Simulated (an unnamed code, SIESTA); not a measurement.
NiSi₂ (P1, 3 atoms in the cell) computed with different codes at matched settings

Self-consistent single point, at a second geometry (atoms moved at random). First geometry:

```
CELL_PARAMETERS angstrom
      0.00000     2.73638     2.73638
      2.73638     0.00000     2.73638
      2.73638     2.73638     0.00000
ATOMIC_POSITIONS crystal
  Si 0.25000 0.25000 0.25000
  Si 0.75000 0.75000 0.75000
  Ni 0.00000 0.00000 0.00000
```

Second geometry:
```yaml
crystal:
  lattice:
    - [0.00000, 2.73638, 2.73638]
    - [2.73638, 0.00000, 2.73638]
    - [2.73638, 2.73638, 0.00000]
  atoms:
    - { symbol: Si, position: [0.25810, 0.25386, 0.25022] }
    - { symbol: Si, position: [0.75177, 0.74738, 0.74711] }
    - { symbol: Ni, position: [0.99013, 0.99876, 0.00266] }
```

Shared settings, as the unnamed code writes them: kpoints.mp_grid.grid = 14 14 14; scf.occupations.method = fermi_dirac; scf.occupations.width = 0.05 eV. Potentials and cutoffs stand in the table.

| code | model | ΔF from the first geometry (meV/atom) | pressure (GPa) | largest force (eV/Å) | cutoff |
|---|---|---|---|---|---|
| unnamed code | PBE, default PAW files | 6.4 | -1.83 | 0.468 | 420 eV |
| SIESTA | GGA PBE, numerical atomic orbitals DZP, PseudoDojo PBE standard norm-conserving potentials (rewritten from UPF to PSML) | 6.8 | -3.11 | 0.492 | grid 350 Ry |

Size of the force on each atom (eV/Å): Sizes of forces hide their directions.

```
code      Si1    Si2    Ni3
------  -----  -----  -----
unnamed  0.455  0.152  0.468
SIESTA  0.474  0.167  0.492
```

On the unnamed code's run: spin polarisation is off.

The spread over the programs that give each value: ΔF from the first geometry within 0.4 meV/atom; pressure within 1.28 GPa; largest force within 0.024 eV/Å.

SIESTA uses small atom-centred bases, whose incompleteness enters pressures, forces and empty levels differently from a plane-wave cutoff. The unnamed code's pressure is given at a fixed set of plane waves, as the other plane-wave codes print theirs; with its correction for the finite basis it is -1.79 GPa.

The starting cell has typed, rounded lattice constants, without a prior relaxation at this level. Its lattice was rescaled by a random factor within 2.5 % of one. For this run, on top of that: atoms moved at random.

Keys are those of the unnamed code.
